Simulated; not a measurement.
## A computed series for HgSe: alloy series

Start from HgSe in the zinc blende structure (space group F-43m, No. 216).

```xyz
2
Lattice="0.0000 3.0667 3.0667 3.0667 0.0000 3.0667 3.0667 3.0667 0.0000" Properties=species:S:1:pos:R:3 pbc="T T T"
Se     1.5333     1.5333     1.5333
Hg     0.0000     0.0000     0.0000
```

The other end (x = 1) is CdSe in the zinc blende structure (space group F-43m, No. 216): 28.12 Å³/atom, gap 0.48 eV.

Cd replaces a fraction x of Hg; each row is one arrangement (x, atoms in the cell, starting space group or random), fully relaxed.

All numbers come from plane-wave PAW DFT at the PBEsol level (unnamed code 420 eV), scalar-relativistic without spin-orbit coupling.

Candidates:
(a) x(Cd) = 0.25, 8 atoms, R3m
(b) x(Cd) = 0.5, 4 atoms, R3m
(c) x(Cd) = 0.75, 8 atoms, R3m

Base values:

```
Property            Value
---------------  --------
Volume per atom  28.84 Å³
```

Q: Order them by volume per atom, highest first.

A: (a) x(Cd) = 0.25, 8 atoms, R3m (28.65 Å³), (b) x(Cd) = 0.5, 4 atoms, R3m (28.47 Å³), (c) x(Cd) = 0.75, 8 atoms, R3m (28.30 Å³)

These are small ordered cells, not random alloys; other orderings at the same x differ. Spin-orbit coupling, missing from the scalar runs, can matter with Hg. Whether these cells are dynamically stable was not tested. All final runs are without spin polarisation.
